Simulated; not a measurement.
## Unnamed-code run on Mn3GaC (P4mm, 5 atoms in the cell): self-consistent single point

Method of the run: PBEsol, default PAW files made with PBE (plane waves; the unnamed code).

Input:

Unnamed-code input:
```yaml
crystal:
  lattice:
    - [3.96481000, 0.00000000, 0.00000000]
    - [0.00000000, 3.96481000, 0.00000000]
    - [0.00000000, 0.00000000, 3.96481000]
  atoms:
    - { symbol: Mn, position: [0.01261100, 0.50000000, 0.50000000], spin: 4.0 }
    - { symbol: Mn, position: [0.50000000, 0.00000000, 0.50000000], spin: 4.0 }
    - { symbol: Mn, position: [0.50000000, 0.50000000, 0.00000000], spin: 4.0 }
    - { symbol: Ga, position: [0.00000000, 0.00000000, 0.00000000] }
    - { symbol: C, position: [0.50000000, 0.50000000, 0.50000000] }
basis:
  ecutwfc: 30.9 Ry
kpoints:
  mp_grid: { grid: [5, 5, 5] }
hamiltonian:
  xc: pbesol
  pseudopotentials: { kind: paw }
magnetization:
  spin_polarized: true
scf:
  occupations: { method: gaussian, width: 0.0073 Ry }
output:
  forces: true
  eigenvalues: true
  stress: true
```

Output, abridged:

```
WARN dft: RAYON_NUM_THREADS=1 ignored (pool sized by the plan → 1); use --threads N
Pseudopotentials: kind: paw
Pseudopotential: Mn, paw, valence charge 15
Pseudopotential: Ga, paw, valence charge 13
Pseudopotential: C, paw, valence charge 4
Crystal: 5 atoms, lattice volume = 62.326 Å³
Basis set: ecut = 420.4159175005146 eV, 1213 PW (Γ), exchange–correlation on 54×54×54 points (8 copies of the dense FFT grid, shifted against one another)
Bands: 45, of which v1, the nominal top of the filled ones, is band 31 counted from 1 (30 counted from 0)
Symmetry: 8 space group operations
Space group: P4mm (ITA 99), of the structure as read, at distance tolerance 4.0e-5 Å
Magnetic group: BNS 99.163 (UNI 823), of the structure as read, at distance tolerance 4.0e-5 Å
k-points: 18 of 125 (time reversal used)
PAW frozen core: Mn, regenerated for the run's functional, and the local potential with it
PAW frozen core: Ga, regenerated for the run's functional, and the local potential with it
PAW frozen core: C, regenerated for the run's functional, and the local potential with it
Initial density: superposition of atomic densities (chi_scale 0.1, normalization cell, long waves kept (reshape's long-wave potential 0.01 eV rms))
Starting moments: Σ|m| = 12 μB on 3 of 5 sites
Initial wavefunctions: pseudopotential atomic-orbital guess
Eigensolver: davidson
Functional: x = pbesol(κ = 0.804, μ = 0.12345679012345678), c = pbesol(β = 0.046)
SCF iter   1: F=—  HF=-15596.893315 eV  |F-HF|=—  |Δ(HF+E_count)|=         —  Δρ=1.30e-1 (↑1.30e-1 ↓8.40e-2)  dr2=5.30e0  dr2_m=5.91e0  M=7.237 μB ∫|m|=7.826 μB  β_m=0.30  ethr=3.10e-3  ⟨swp⟩=5.4  Hψ=5285  notcnv=0  defer=1
Mixer restart at iter 1: flushing history
all-band conjugate gradients solve this SCF's bands
preconditioner: auto → Resta (q_TF=auto, 2.726 Å⁻¹)
spin=Collinear: Resta preconditioning applied to the charge; magnetization (m = ρ↑ − ρ↓) channel mixes plain (no charge-response kernel on spin).
SCF iter   2: F=—  HF=-15594.513808 eV  |F-HF|=—  |Δ(HF+E_count)|=         —  Δρ=4.97e-2 (↑4.50e-2 ↓4.97e-2)  dr2=1.09e0  dr2_m=1.12e0  M=8.121 μB ∫|m|=8.789 μB  β_m=0.30  ethr=3.10e-3  ⟨swp⟩=2.8  Hψ=2619  notcnv=0  defer=169
Mixer restart at iter 2: flushing history
   [... lines left out ...]
SCF iter  11: F=—  HF=-15596.227781 eV  |F-HF|=—  |Δ(HF+E_count)|=   1.91e-6  Δρ=2.36e-5 (↑2.36e-5 ↓2.17e-5)  dr2=1.34e-6  dr2_m=3.05e-9  M=6.226 μB ∫|m|=7.092 μB  β_m=0.91  ethr=1.29e-8  ⟨swp⟩=2.0  Hψ=2293  notcnv=0  defer=174
SCF iter  12: F=—  HF=-15596.227781 eV  |F-HF|=—  |Δ(HF+E_count)|=   1.98e-7  Δρ=1.73e-5 (↑1.73e-5 ↓7.70e-6)  dr2=2.80e-7  dr2_m=2.56e-8  M=6.227 μB ∫|m|=7.092 μB  β_m=0.82  ethr=2.16e-9  ⟨swp⟩=2.0  Hψ=1979  notcnv=0  defer=174
SCF iter  13: F=—  HF=-15596.227781 eV  |F-HF|=—  |Δ(HF+E_count)|=   2.05e-8  Δρ=7.88e-6 (↑7.88e-6 ↓3.49e-6)  dr2=5.41e-8  dr2_m=5.35e-9  M=6.227 μB ∫|m|=7.093 μB  β_m=0.73  ethr=4.52e-10  ⟨swp⟩=2.0  Hψ=2440  notcnv=0  defer=174
SCF iter  14: F=-15596.227781 eV  HF=-15596.227781 eV  |F-HF|=1.18e-8  |Δ(HF+E_count)|=   1.49e-8  Δρ=2.26e-6 (↑2.26e-6 ↓2.12e-6)  dr2=1.36e-8  dr2_m=3.13e-11  M=6.227 μB ∫|m|=7.093 μB  ethr=8.73e-11  ⟨swp⟩=7.9  Hψ=6657  notcnv=0
SCF 1 converged in 14 iterations: F = -15596.227781 eV  dr2 = 1.36e-8
WARN: an SCF from ferrimagnetic starting moments (4.00, -4.00, 4.00, 0.00, 0.00 Bohr magnetons, atom by atom) was not made, by what the run has read of turns …
SCF converged after 14 iterations
Magnetization: 6.2268 μB (34.1134 up, 27.8866 down)
Absolute magnetization: 7.0815 μB (∫|ρ↑−ρ↓|, with the PAW one-centre terms)
Spin contamination: 0.1423 ħ² per cell (⟨S²⟩ above its minimum at these occupations)
Per-site moments (μB) at R_I (Å): [(1.8901033828824996, 0.7971169721996251), (1.9362081899209915, 0.8177420625), (1.9362081899209913, 0.8177420625), (-0.13461132781883184, 1.1564619153104472), (-0.17986456586066665, 0.7971169721996251)]
Free energy (F): -15596.227781 eV
Harris-Foulkes:  -15596.227781 eV  (|F-HF|=1.18e-8)
Internal energy: -15596.200304 eV  (E = F + TS)
E sigma→0 (E₀):  -15596.214043 eV
Entropy (-TS):   -0.027477 eV (-5.495 meV/atom)
Fermi energy:    14.506724 eV
--- Per-component energies (eV) ---
  E_band       = -682.302163
  E_kinetic    = 1118.798618
  E_local      = -7437.900681  (includes V_loc(G=0)·N_el)
  E_nonlocal   = 1182.047187
  E_hartree    = 3160.165842
  E_xc         = -454.172335
  E_vxc        = -551.941860  (∫ρ·V_xc dr)
  E_paw        = -5857.101407  (= ΣΔE_a)
  E_vpaw       = -1313.640831  (= ΣTr[D̂ρ^β])
  E_aug_tail   = -0.000116  (compensation charges beyond the density's cutoff)
  E_ewald      = -7309.430441
  E_core_change = 1.393029  (= ΣΔE_core)
  E_smearing   = -0.027477  (= −TS)
  E_closure    = 0.000000  (closes the sum)
  Σ components = -15596.227781   (vs F -15596.227781, Δ=0.00e0)
   [... lines left out ...]
--- Stress (GPa, compression-positive) ---
      -20.647885      -0.000000       0.000000
       -0.000000     -20.826256       0.000000
        0.000000       0.000000     -20.826256
  P = ⅓ Tr σ = -20.7668 GPa (-207.668 kbar)
  The stress holds the Pulay correction. Without it, at fixed plane waves, as pw.x and ABINIT print it: P = -20.8864 GPa
--- Band table (eV; the first three rows and the last of 36) ---
  k-point 0 ↑: bands = ["-65.5832", "-65.5515", "-65.5436", "-34.5266", "-34.5251", "-34.5251", "-34.4402", "-34.4340", "-34.4340", "-34.3659", "-34.3652", "-34.3652", "-0.2522", "-0.2522", "-0.2405", "-0.2405", "-0.2403", "1.4664", "6.2884", [...]
  k-point 1 ↑: bands = ["-65.5802", "-65.5539", "-65.5442", "-34.5186", "-34.5162", "-34.5109", "-34.4434", "-34.4377", "-34.4337", "-34.3812", "-34.3709", "-34.3704", "-0.2493", "-0.2406", "-0.2400", "-0.2399", "-0.2395", "1.7202", "6.4446", [...]
  k-point 2 ↑: bands = ["-65.5729", "-65.5606", "-65.5448", "-34.5017", "-34.4970", "-34.4756", "-34.4512", "-34.4487", "-34.4337", "-34.4184", "-34.3807", "-34.3786", "-0.2447", "-0.2392", "-0.2390", "-0.2382", "-0.2218", "2.2296", "6.4974", [...]
  k-point 17 ↓: bands = ["-63.2049", "-63.1941", "-63.1921", "-32.6071", "-32.3810", "-32.3713", "-32.0362", "-32.0348", "-32.0289", "-31.9075", "-31.9064", "-31.9016", "-0.2828", "-0.2817", "-0.2816", "-0.2360", "-0.2359", "3.6103", "8.0525", [...]
```

The run converged in 14 iterations.

The starting cell comes from a database of computed structures (which also holds hypothetical and non-ambient phases and stackings), without a prior relaxation at this level. Its lattice was rescaled by up to half a per cent. One atom was moved a little off its site on purpose. The magnetic order is the one reached from the typed start; others were not searched systematically. The program warned that, by what it read of turns of the moments, another magnetic order lies lower. With a pressure of about -21 GPa the cell is away from its equilibrium volume at this level. The unnamed code's pressure includes its estimate of the finite-basis (Pulay) stress.
